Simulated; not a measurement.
System: ZrO2 (model structure, started from the polar ZrO2 type, Pca2₁, No. 29, 12 atoms in the cell). Method: PBEsol (plane waves, PAW).

Run with plane-wave cutoff 520 eV, 6×8×8 k mesh (along the axes of the cell as run), Fermi–Dirac smearing 0.01 eV, scalar-relativistic PAW data made under PBE.

Cell (relaxed at this level):

```xyz
12
Lattice="5.2567 0.0000 0.0000 0.0000 5.0503 0.0000 0.0000 0.0000 5.0705" Properties=species:S:1:pos:R:3 pbc="T T T"
Zr     0.1644     1.3493     1.2541
Zr     5.0923     3.7010     3.7893
Zr     2.7928     3.7010     1.2541
Zr     2.4640     1.3493     3.7893
O      1.9298     0.3532     0.5506
O      3.3269     4.6970     3.0859
O      4.5582     4.6970     0.5506
O      0.6985     0.3532     3.0859
O      1.2189     2.7176     0.0004
O      4.0379     2.3327     2.5357
O      3.8472     2.3327     0.0004
O      1.4095     2.7176     2.5357
```

Estimate the band gap, smallest direct gap on the k points sampled and Γ–Γ gap that the calculation returns.


* **band gap**: 3.87 eV
* **smallest direct gap on the k points sampled**: 3.98 eV
* **Γ–Γ gap**: 4.40 eV

Spin–orbit coupling is not included.

The computed numbers hold no vibrational or temperature effects.

A model structure was made by putting elements into a prototype or built by hand; here it ended with the formula and space group of a phase in our tables.
